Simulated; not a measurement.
Structure of amorphous carbon (C48) (periodic cell):

```xyz
48
Lattice="7.4088 0.0000 0.0000 0.0000 7.4088 0.0000 0.0000 0.0000 7.4088" Properties=species:S:1:pos:R:3 pbc="T T T"
C      4.2291     6.4272     1.5602
C      5.3850     1.6525     6.2876
C      2.9707     6.1208     2.1433
C      0.3594     2.8730     6.8995
C      7.0237     5.5358     4.9391
C      5.7514     4.1674     3.3059
C      3.6887     3.2887     1.6876
C      3.5260     3.8233     3.9732
C      0.6244     5.1951     2.7309
C      1.1628     2.8193     4.5866
C      5.0730     0.3983     3.5378
C      6.1785     7.3685     1.3225
C      3.6448     4.2192     5.2963
C      0.5612     6.1428     7.2804
C      3.3705     1.3869     0.0823
C      6.4075     1.6884     5.3066
C      4.4218     3.7677     2.8809
C      4.8589     4.8627     5.6723
C      2.8273     6.7465     3.4166
C      5.1297     7.3136     2.2539
C      7.3859     3.8802     1.2244
C      6.5949     3.2007     0.2055
C      4.1761     2.3501     0.7454
C      5.2837     6.3049     0.5190
C      5.8349     4.8222     4.5666
C      0.5841     5.3513     1.1272
C      1.7753     6.5406     4.3562
C      2.0867     0.7558     0.3592
C      5.5766     5.5629     6.7813
C      2.3970     3.7369     1.4213
C      6.9470     5.8164     6.3377
C      1.9251     5.0705     1.8509
C      3.8379     0.0686     4.0967
C      7.2409     0.8992     1.6761
C      4.1200     0.9975     6.3464
C      1.0700     1.4506     1.0325
C      0.2732     2.3333     5.6101
C      3.4303     0.2863     5.4070
C      7.1103     1.5068     2.9894
C      6.1945     1.1400     3.9930
C      7.1996     3.9378     2.6964
C      2.4104     3.5385     4.7356
C      2.1677     7.0863     5.6310
C      1.2255     2.9963     0.8047
C      1.6220     7.0463     6.9191
C      0.6394     5.8459     4.0292
C      0.4588     2.7181     3.3340
C      5.4230     2.4876     0.0458
```

Level of theory: PBE-D3(BJ), scalar-relativistic without spin-orbit coupling (plane waves to 420 eV, PAW).

The cell was made by melting and quenching with the CHGNet potential and then relaxed with DFT. The hot cell started wider than the set density and was brought back towards it in steps. It is the lowest in DFT energy of 2 quenches. It is a model cell: composition and starting density were chosen by hand, and all elements were melted together. The geometry includes D3(BJ) dispersion. A short ab initio anneal came between quench and relaxation. Its density started from a set value of 2.42 and ended at 2.35 g/cm³. The simulated quench (nominally 1600 K/ps over its main leg) is rapid and tends to freeze in more defects than a deposited or slowly cooled glass has. One small periodic cell is one sample of the glass; other quenches scatter about these values. The volume was free in the relaxation, at fixed shape. Stress components on the final sampling reach 8.5 GPa. On a 2×2×2 Γ-centred mesh force components of up to 0.47 eV/Å stay, since the relaxation ran on one k-point at (1/4, 1/4, 1/4).

Neighbours within C-C 1.76 Å count as bonded.

Question: Give the coordination numbers, mean bond lengths and angles.

Answer: 
- Mean coordination of C: 3.12 (42 with 3, 6 with 4)
- Mean C-C bond: 1.455 Å (spread 0.060 Å, 75 counted)
- Bond angle at C: mean 117.0°, spread 18.8°

Question: Which atoms depart from the most common coordination of their element?

Answer: C9 has 4 (C46 1.45 Å, C41 1.51 Å, C32 1.58 Å, C26 1.61 Å); C21 has 4 (C22 1.46 Å, C41 1.48 Å, C44 1.59 Å, C26 1.59 Å); C26 has 4 (C14 1.48 Å, C32 1.55 Å, C21 1.59 Å, C9 1.61 Å); C32 has 4 (C30 1.48 Å, C3 1.51 Å, C26 1.55 Å, C9 1.58 Å); C41 has 4 (C21 1.48 Å, C9 1.51 Å, C47 1.53 Å, C6 1.59 Å); C44 has 4 (C30 1.52 Å, C36 1.57 Å, C4 1.58 Å, C21 1.59 Å).
